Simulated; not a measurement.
## Pressure series in InSe

Base system: InSe (space group R3m, No. 160; a = 4.037 Å, c = 24.903 Å (hexagonal axes); layered, stacked along the Cartesian z axis).

Cell and atoms are relaxed at each pressure.

Method: PBE-D3(BJ) (PAW; 420 eV plane waves; no spin-orbit coupling), earlier PAW set.

Candidates:
(a) pressure 30 GPa
(b) pressure 50 GPa
(c) pressure 100 GPa
(d) pressure 75 GPa
(e) pressure 15 GPa

Before the change:

```
Quantity   Result
---------  ------
c/a ratio   6.169
```

Question: Order them by c/a ratio, highest first.

Answer: (c) pressure 100 GPa (9.909), (d) pressure 75 GPa (9.844), (b) pressure 50 GPa (9.764), (a) pressure 30 GPa (6.525), (e) pressure 15 GPa (6.213)

The mesh was chosen for an insulator and is coarse for the gapless case. From pressure 50 GPa on, the axis ratios lie over 15 % from the base's, so the cell there is far from its starting form. Load acts through the strain it causes; cell and atoms are relaxed under it. Whether these cells are dynamically stable was not tested. No other phases were tried under pressure. The final runs are not spin-polarised.
